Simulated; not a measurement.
Start of a relaxation of (ZnSe)7/(CdSe)11 wurtzite (0001) superlattice on CdSe (ZnSe held in this type, which need not be the stable form):

```
CELL_PARAMETERS angstrom
      4.38280     0.00000     0.00000
     -2.19140     3.79562     0.00000
      0.00000     0.00000    61.17995
ATOMIC_POSITIONS crystal
  Zn 0.33333 0.66667 0.00000
  Se 0.33333 0.66667 0.03833
  Zn 0.66667 0.33333 0.05097
  Se 0.66667 0.33333 0.08930
  Zn 0.33333 0.66667 0.10194
  Se 0.33333 0.66667 0.14027
  Zn 0.66667 0.33333 0.15291
  Se 0.66667 0.33333 0.19124
  Zn 0.33333 0.66667 0.20388
  Se 0.33333 0.66667 0.24221
  Zn 0.66667 0.33333 0.25485
  Se 0.66667 0.33333 0.29318
  Zn 0.33333 0.66667 0.30582
  Se 0.33333 0.66667 0.34415
  Cd 0.66667 0.33333 0.35865
  Se 0.66667 0.33333 0.40262
  Cd 0.33333 0.66667 0.41712
  Se 0.33333 0.66667 0.46109
  Cd 0.66667 0.33333 0.47560
  Se 0.66667 0.33333 0.51957
  Cd 0.33333 0.66667 0.53407
  Se 0.33333 0.66667 0.57804
  Cd 0.66667 0.33333 0.59254
  Se 0.66667 0.33333 0.63652
  Cd 0.33333 0.66667 0.65102
  Se 0.33333 0.66667 0.69499
  Cd 0.66667 0.33333 0.70949
  Se 0.66667 0.33333 0.75346
  Cd 0.33333 0.66667 0.76797
  Se 0.33333 0.66667 0.81194
  Cd 0.66667 0.33333 0.82644
  Se 0.66667 0.33333 0.87041
  Cd 0.33333 0.66667 0.88491
  Se 0.33333 0.66667 0.92889
  Cd 0.66667 0.33333 0.94339
  Se 0.66667 0.33333 0.98736
```

All values below come from PBE (plane waves to 420 eV, PAW). No spin–orbit coupling. Its k-point mesh 6×6×1, Fermi–Dirac width 0.01 eV.

Held fixed: cell quantities a, b, angles; free forces relaxed under 0.02 eV/Å.

Q: What does it relax into, and how much energy is released?

A: The energy falls by 0.426 eV, and the end has space group P3m1, which the start had and the run cannot lower.

```
CELL_PARAMETERS angstrom
      4.38280     0.00000     0.00000
     -2.19140     3.79562     0.00000
      0.00000     0.00000    61.60857
ATOMIC_POSITIONS crystal
  Zn 0.33333 0.66667 0.99669
  Se 0.33333 0.66667 0.03713
  Zn 0.66667 0.33333 0.04824
  Se 0.66667 0.33333 0.08872
  Zn 0.33333 0.66667 0.09986
  Se 0.33333 0.66667 0.14033
  Zn 0.66667 0.33333 0.15147
  Se 0.66667 0.33333 0.19193
  Zn 0.33333 0.66667 0.20308
  Se 0.33333 0.66667 0.24354
  Zn 0.66667 0.33333 0.25473
  Se 0.66667 0.33333 0.29519
  Zn 0.33333 0.66667 0.30627
  Se 0.33333 0.66667 0.34666
  Cd 0.66667 0.33333 0.36112
  Se 0.66667 0.33333 0.40463
  Cd 0.33333 0.66667 0.41918
  Se 0.33333 0.66667 0.46271
  Cd 0.66667 0.33333 0.47725
  Se 0.66667 0.33333 0.52078
  Cd 0.33333 0.66667 0.53532
  Se 0.33333 0.66667 0.57885
  Cd 0.66667 0.33333 0.59339
  Se 0.66667 0.33333 0.63692
  Cd 0.33333 0.66667 0.65146
  Se 0.33333 0.66667 0.69498
  Cd 0.66667 0.33333 0.70953
  Se 0.66667 0.33333 0.75305
  Cd 0.33333 0.66667 0.76760
  Se 0.33333 0.66667 0.81113
  Cd 0.66667 0.33333 0.82567
  Se 0.66667 0.33333 0.86920
  Cd 0.33333 0.66667 0.88375
  Se 0.33333 0.66667 0.92728
  Cd 0.66667 0.33333 0.94191
  Se 0.66667 0.33333 0.98555
```
